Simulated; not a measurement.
OH on the (111) surface of silicon (2x2 Si adatom at T4; a constructed slab, bottom: 4 F on 4 bottom sites), one in a cell of 52 Å²: adsorption energies (eV for each) against H2O(g) − ½ H2(g) (plane waves, PAW). Structures relaxed with PBE; the other functionals are single points on them, with slab and gas at the same level. No dispersion, zero-point or thermal terms. 'top Si' is on the adatom, 'top Si #2' on the rest atom (the surface Si not bonded to an adatom). Rows are starts at which the adsorbate stayed; left out, since it moved away, changed or didn't bind there, or the run didn't converge: bridge Si-Si (span 4.5 Å); over Si at depth 1.3 Å.

Slab: 39 atoms with the OH, 13.0 Å thick at the start with caps and adatoms under the adsorbate (thin: gaps and levels are the slab's own); k 3x3x1, smearing 0.01 eV, dipole-corrected; 20 atoms held, the rest relaxed; each run with such symmetry as its start has; spin-polarised, no spin-orbit, no U, no dispersion correction.

```tsv
site	PBE	RPBE	r2SCAN
top Si	-1.15	-1.08	-1.45
top Si #2	-1.26	-1.18	-1.55
```

RPBE moves the energies by 0.07 eV on average against PBE and puts 'top Si #2' lowest, as PBE does. r2SCAN moves the energies by -0.30 eV on average against PBE and puts 'top Si #2' lowest, as PBE does.

The program is a quantum-chemistry and plane-wave code.
